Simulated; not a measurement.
The parent structure is BeS in the zinc blende structure (space group F-43m, No. 216).

```yaml
crystal:
  lattice:
    - [0.00000, 2.43806, 2.43806]
    - [2.43806, 0.00000, 2.43806]
    - [2.43806, 2.43806, 0.00000]
  atoms:
    - { symbol: Be, position: [0.00000, 0.00000, 0.00000] }
    - { symbol: S, position: [0.25000, 0.25000, 0.25000] }
```

Cartesian axes are those of the cell as printed.

Calculations: PBE/PAW, no SOC.

Base values:

| Property | Value |
|---|---|
| Pressure | 0.00 GPa |
| Valence-band top at Γ | 0.00, 0.00, 0.00 eV |

It is then changed as follows: tensile biaxial strain of 1.00 % in the plane normal to [001], as in epitaxy on a mismatched substrate; the out-of-plane cell vector and the atoms relax.

Predict the new hole mass.

The hole mass is 0.34 mₑ out of plane, 0.57 mₑ in plane (at Γ).

What does the calculation give for the pressure after the change?

The pressure (mean of the normal stresses, compression positive) goes from zero to -1.10 GPa.

What happens to the valence-band top at Γ?

The valence-band top at Γ (three highest levels, from the VBM) becomes 0.00, -0.09, -0.09 eV (base: 0.00, 0.00, 0.00 eV).

Estimate the effect on the energy relative to the base.

The energy grows by 1.5 meV/atom.

The levels and masses belong to the bands next to the band gap. Effective masses come from finite differences of ±0.01 Å⁻¹. Stability against distortions was not tested.
